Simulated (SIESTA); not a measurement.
A working SIESTA input for ZnS (P6_3mc, 8 atoms in the cell) (DFT, GGA PBE, numerical atomic orbitals TZP, PseudoDojo PBE standard norm-conserving potentials (rewritten from UPF to PSML)):

```
# files in the folder: Zn.psml S.psml (PseudoDojo PBE standard)
SystemName  ZnS
SystemLabel siesta

NumberOfAtoms                8
NumberOfSpecies              2
%block ChemicalSpeciesLabel
  1 30 Zn
  2 16 S
%endblock ChemicalSpeciesLabel
LatticeConstant              1.0 Ang
%block LatticeVectors
     3.766290000    0.000000000    0.000000000
    -1.883145000    3.261702000    0.000000000
     0.000000000    0.000000000   12.313131000
%endblock LatticeVectors
AtomicCoordinatesFormat      Ang
%block AtomicCoordinatesAndAtomicSpecies
     1.883146883    1.087232913    9.233986331  1
    -0.000001883    2.174469087    3.077420831  1
     0.000000000    0.000000000    6.156565500  1
     0.000000000    0.000000000    0.000000000  1
     1.883146883    1.087232913   11.546392333  2
    -0.000001883    2.174469087    5.389826833  2
     0.000000000    0.000000000    8.463307462  2
     0.000000000    0.000000000    2.306741962  2
%endblock AtomicCoordinatesAndAtomicSpecies

XC.functional                GGA
XC.authors                   PBE
PAO.BasisSize                TZP
PAO.EnergyShift              0.005 Ry
MeshCutoff                   350 Ry
%block kgrid.MonkhorstPack
    8   0   0  0.5
    0   8   0  0.5
    0   0   3  0.5
%endblock kgrid.MonkhorstPack
OccupationFunction           FD
ElectronicTemperature        10 K

MaxSCFIterations             150
SCF.Mixer.Method             Broyden
SCF.Mixer.Weight             0.2
SCF.Mixer.History            8
SCF.DM.Tolerance             1.0E-05
Diag.ParallelOverK           true
WriteForces                  true
```

The run converged in 17 iterations: free energy E − TS -23950.5780 eV; top of the valence band (on the code's own zero) -3.81 eV; gap on the k-point mesh 3.11 eV; pressure 6.94 GPa; largest force (vector length) 0.027 eV/Å. Each of these slips is then made, one at a time:

(1)
```diff
+NetCharge                    1.0
```

(2)
```diff
-MaxSCFIterations             150
+MaxSCFIterations             4
```

(3)
```diff
-  1 30 Zn
+  1 31 Zn
```

How does each altered input end?


(1) An unintended net charge. The run converged in 17 iterations without an error; against the sound input the pressure goes from 6.94 to 4.02 GPa, the largest force goes from 0.027 to 0.058 eV/Å and no clean gap remains on the mesh (levels overlap or are partly filled), against 3.11 eV before. The full log also holds: “madelung: WARNING: Charged system, but not an atom or molecule.” and “madelung: WARNING: Energy correction terms can not be applied.”.

(2) An iteration limit that is too low. The run ended unconverged after 4 iterations.

(3) An atomic number that does not match the species' potential. The program stopped before any SCF iteration.

The starting cell comes from a database of computed structures (which also holds hypothetical and non-ambient phases and stackings), without a prior relaxation at this level. Its lattice was rescaled by a random factor within 2.5 % of one. Values carry the incompleteness of an atom-centred basis. In the base run, with a pressure of about 7 GPa the cell is away from its equilibrium volume at this level. The shifted mesh does not hold Γ, so a gap read on it misses any band edge there.

Left out of this page: 4 runs of the series outside the window shown, repeating another row's setting, or not comparable.
